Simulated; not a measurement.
## Response to strain in Nb

The parent structure is Nb in the bcc (W type) structure (space group Im-3m, No. 229; a = 3.304 Å; relaxed with 0.1 eV smearing). Axes: x, y, z lie along the cube axes.

Strains are applied to the cell and any free atomic positions relax; under biaxial strain the out-of-plane vector relaxes too.

All numbers come from r2SCAN (PAW, spin-orbit coupling left out).

Candidates:
(a) biaxial strain −2.08 %, plane normal [111], relaxed out of plane
(b) biaxial strain −2.50 %, plane normal [111], relaxed out of plane
(c) biaxial strain −0.42 %, plane normal [111], relaxed out of plane

Notes on the quantities. energy relative to the base: free energy F.

Problem. Order them by energy relative to the base, lowest first.

Solution. (c) biaxial strain −0.42 %, plane normal [111], relaxed out of plane (+0.1 meV/atom), (a) biaxial strain −2.08 %, plane normal [111], relaxed out of plane (+3.9 meV/atom), (b) biaxial strain −2.50 %, plane normal [111], relaxed out of plane (+5.8 meV/atom)

No phonon test of stability was made. All final runs are without spin polarisation.
